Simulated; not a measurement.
The parent structure is SnS$_{2}$ in the CdI2 type structure (space group P-3m1, No. 164; a = 3.6609 Å, c = 5.9642 Å; layered, stacked along the Cartesian z axis). Axes: x lies along a and z along c of the hexagonal cell.

Level of theory: r2SCAN+rVV10, PAW, cutoff 500 eV, no spin-orbit coupling.

Before the change:

| Property | Result |
|---|---|
| Smallest direct gap | 2.23 eV |
| Band gap | 1.76 eV |
| Gap character | indirect, Γ → L–M (33 % along) |

Perturbation: uniaxial strain ε_zz = +3.14 %, all other strain components held at zero, atoms relaxed at fixed cell.

Task: Predict the new smallest direct gap, band gap, energy relative to the base, gap character and largest internal atomic displacement.

Result: The smallest direct gap shrinks by 0.03 eV, from 2.23 eV to 2.20 eV; the band gap rises by 0.11 eV, from 1.76 eV to 1.87 eV; the energy grows by 1.7 meV/atom; the gap character goes from indirect, Γ → L–M (33 % along) to indirect, k = (0, 0.200, -0.167) in the run's primitive reciprocal basis → L–M (33 % along); the largest internal atomic displacement is 0.043 Å.

Semilocal Kohn–Sham gaps tend to fall short of experiment. Stability against distortions was not tested.
